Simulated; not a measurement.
# Worked sum: energy of the reaction between neutral defects in Si (diamond, Fd-3m)

This concerns the energy of the reaction between neutral defects in Si (diamond, Fd-3m). Reaction: cell B + cell C → cell A + 216 Si (diamond). A negative value means that the right-hand side lies lower.

A: a supercell of 216 sites of Si (diamond, Fd-3m) with one empty Si site amid 4 Si; two times O off the lattice sites (2 Si at 1.69 Å); the closest two of these centres are 1.3 Å apart, the farthest 2.5 Å; spin state with PBE: run without spin.

B: a supercell of 216 sites of Si (diamond, Fd-3m) with O off the lattice sites (2 Si at 1.63 Å); spin state with PBE: run without spin.

C: a supercell of 216 sites of Si (diamond, Fd-3m) with one empty Si site amid 4 Si; O off the lattice sites (2 Si at 1.71 Å); the closest two of these centres are 1.0 Å apart; spin state with PBE: run without spin.

The program with PAW potentials; structures come from PBE relaxations, nuclei static, no net charge. Every cell was run at a single k-point, which leaves total energies of silicon cells of this size unconverged; much of that error cancels between the two sides of the reaction, but not necessarily all of it, so small differences between levels shouldn't be trusted. The program runs with its default PAW set. Other levels take these structures. The lattices are those relaxed with PBE, so at other levels the solids can be strained, which adds to the spread. Larger cells are relaxed from a start prepared with the learned potential CHGNet till forces fall under 0.03 eV/Å, which some starts already meet. A dispersion term (D3(BJ), or D4 for r2SCAN) was computed beside these levels and is taken off wherever the name lacks it. The PAW files were made for PBE and serve at the other functionals too. Space groups of crystals are read within 0.01 Å. Cell A has symmetry P-42m within 0.02 Å and got no random move, so less symmetric positions, which may lie lower, weren't tried. Cell B has symmetry C2 within 0.02 Å and got no random move, so less symmetric positions, which may lie lower, weren't tried. Cell C has symmetry Cmm2 within 0.02 Å and got no random move, so less symmetric positions, which may lie lower, weren't tried.

Total energies of the cells in eV, at zero smearing width. They compare only within one column; the weights balance every element.

```
cell                atoms  weight            PBE      r2SCAN+D4
------------------  -----  ------  -------------  -------------
A: Si:2 O_i + V_Si    217      +1  -137830.62177  -138558.35774
B: Si:O_i             217      −1  -137899.46366  -138629.52749
C: Si:O_i + V_Si      216      −1  -137261.78479  -137988.05981
Si (diamond)          216      +1  -137331.84105  -138060.51644
```

PBE: (-137830.62177) − (-137899.46366) − (-137261.78479) + (-137331.84105) = -1.214 eV.

r2SCAN+D4: (-138558.35774) − (-138629.52749) − (-137988.05981) + (-138060.51644) = -1.287 eV.

What follows from the PBE value: Per mole of the reaction as written, -1.214 eV × 96.485 = -117.1 kJ.
